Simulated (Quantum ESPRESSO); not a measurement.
Worked example: self-consistent single point of CaS (Fm-3m, 2 atoms in the cell) in Quantum ESPRESSO.

Method of the run: PBEsol, SSSP 1.1.2 efficiency (PBE) pseudopotentials (plane waves; Quantum ESPRESSO).

The change in words: lattice scaled by 0.98. Reference geometry:
```
CELL_PARAMETERS angstrom
      0.00000     2.85237     2.85237
      2.85237     0.00000     2.85237
      2.85237     2.85237     0.00000
ATOMIC_POSITIONS crystal
  Ca 0.00000 0.00000 0.00000
  S  0.50000 0.50000 0.50000
```

Reference input (self-consistent single point, DFT, PBEsol, plane waves, SSSP 1.1.2 efficiency (PBE) pseudopotentials): ecutwfc = 40 Ry; ecutrho = 320 Ry; occupations = fixed; input_dft = pbesol; potentials = {Ca: Ca_pbe_v1.uspp.F.UPF, S: s_pbe_v1.4.uspp.F.UPF}; K_POINTS = automatic 8 8 8 0 0 0; nbnd = 12; conv_thr = 1e-08 Ry; mixing_beta = 0.7. This run's input differs from it in these lines:

```diff
@@ -27,5 +27,5 @@
 CELL_PARAMETERS angstrom
-   0.0000000000     2.8523750000     2.8523750000
-   2.8523750000     0.0000000000     2.8523750000
-   2.8523750000     2.8523750000     0.0000000000
+   0.0000000000     2.7953280000     2.7953280000
+   2.7953280000     0.0000000000     2.7953280000
+   2.7953280000     2.7953280000     0.0000000000
 ATOMIC_POSITIONS crystal
```

The program printed (abridged):

```
     Self-consistent Calculation

     iteration #  1     ecut=    40.00 Ry     beta= 0.70

---- Real-time Memory Report at c_bands before calling an iterative solver
           137 MiB given to the printing process from OS
            30 MiB allocation reported by mallinfo(arena+hblkhd)
------------------

     Threshold (ethr) on eigenvalues was too large:
     Diagonalizing with lowered threshold

---- Real-time Memory Report at c_bands before calling an iterative solver
           146 MiB given to the printing process from OS
            37 MiB allocation reported by mallinfo(arena+hblkhd)
------------------

   [... lines left out ...]

---- Real-time Memory Report at c_bands before calling an iterative solver
           154 MiB given to the printing process from OS
            45 MiB allocation reported by mallinfo(arena+hblkhd)
------------------

     total energy              =     -99.08843790 Ry
     estimated scf accuracy    <       0.00000005 Ry

     iteration #  8     ecut=    40.00 Ry     beta= 0.70

---- Real-time Memory Report at c_bands before calling an iterative solver
           154 MiB given to the printing process from OS
            46 MiB allocation reported by mallinfo(arena+hblkhd)
------------------
     End of self-consistent calculation

     highest occupied, lowest unoccupied level (ev):     6.5560    8.6558

!    total energy              =     -99.08843791 Ry
     estimated scf accuracy    <          4.6E-09 Ry

     convergence has been achieved in   8 iterations

     Forces acting on atoms (cartesian axes, Ry/au):

     atom    1 type  1   force =     0.00000000    0.00000000    0.00000000
     atom    2 type  2   force =     0.00000000    0.00000000    0.00000000

     Total force =     0.000000     Total SCF correction =     0.000000

          total   stress  (Ry/bohr**3)                   (kbar)     P=       15.05
   0.00010231  -0.00000000  -0.00000000           15.05       -0.00       -0.00
  -0.00000000   0.00010231  -0.00000000           -0.00       15.05       -0.00
  -0.00000000  -0.00000000   0.00010231           -0.00       -0.00       15.05

   JOB DONE.
```

The run converged in 8 iterations. Against the reference run the free energy falls by 3.3 meV/atom, the pressure goes from -2.13 to 1.51 GPa and the gap on the mesh goes from 2.253 to 2.100 eV.

The starting cell comes from a database of computed structures (which also holds hypothetical and non-ambient phases and stackings), without a prior relaxation at this level. For this run, on top of that: lattice scaled by 0.98.
